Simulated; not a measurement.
## Step by step: energy change on adding Sn to slab B from Sn (white tin)

This concerns the energy change on adding Sn to slab B from Sn (white tin). Reaction: cell B + Sn (white tin) → cell A. A negative value means that the right-hand side lies lower.

A: a slab of Nb (bcc, Im-3m) cut along (110), 37 atoms, oblique cell of 9.93 × 8.60 Å (69.8 Å²), symmetry Cmm2 within 0.02 Å, 9.1 Å thick under 16 Å of vacuum, in-plane vectors held at the crystal's; planes from bottom to top: Nb9 × 4 | Sn, its two faces unlike (dipole correction applied); added, foreign or displaced atoms, above the top plane: Sn bound to 2 Nb at 2.84 Å; against B it holds Sn more, on a cell with nine atoms a plane. Spin state of A with PBE: run without spin.

B: a slab of Nb (bcc, Im-3m) cut along (110), 36 atoms, oblique cell of 9.93 × 8.60 Å (69.8 Å²), symmetry Cmme within 0.02 Å, 6.8 Å thick under 16 Å of vacuum, in-plane vectors held at the crystal's; planes from bottom to top: Nb9 × 4; all atoms within 0.5 Å of the crystal's sites, so no reconstruction; spin state with PBE: run without spin.

Setting: static, neutral cells (PAW) whose structures rest at the PBE level. The program runs with its PAW set soft_1. Other levels take these structures. The lattices are those relaxed with PBE, so at other levels the solids can be strained, which adds to the spread. Larger cells are relaxed from a start prepared with the learned potential CHGNet, on a coarser mesh till forces fall under 0.03 eV/Å, which some starts already meet. A dispersion term (D3(BJ), or D4 for r2SCAN) was computed beside these levels and is taken off wherever the name lacks it. The runs are scalar-relativistic, without spin-orbit coupling. Cell A has symmetry Cmm2 within 0.02 Å and got no random move, so less symmetric positions, which may lie lower, weren't tried.

Total energies of the cells in eV, at zero smearing width. They compare only within one column; the weights balance every element.

```
cell                     atoms  weight            PBE     PBE+D3(BJ)
-----------------------  -----  ------  -------------  -------------
A: Nb(110) slab with Sn     37      +1  -169890.34744  -169910.52263
B: Nb(110) slab             36      −1  -163865.38192  -163885.08485
Sn (white tin)               2    −1/2   -12048.49725   -12049.24138
```

PBE: (-169890.34744) − (-163865.38192) − 1/2 × (-12048.49725) = -0.717 eV.

PBE+D3(BJ): (-169910.52263) − (-163885.08485) − 1/2 × (-12049.24138) = -0.817 eV.

What follows from the PBE value: Per mole of the reaction as written, -0.717 eV × 96.485 = -69.2 kJ.
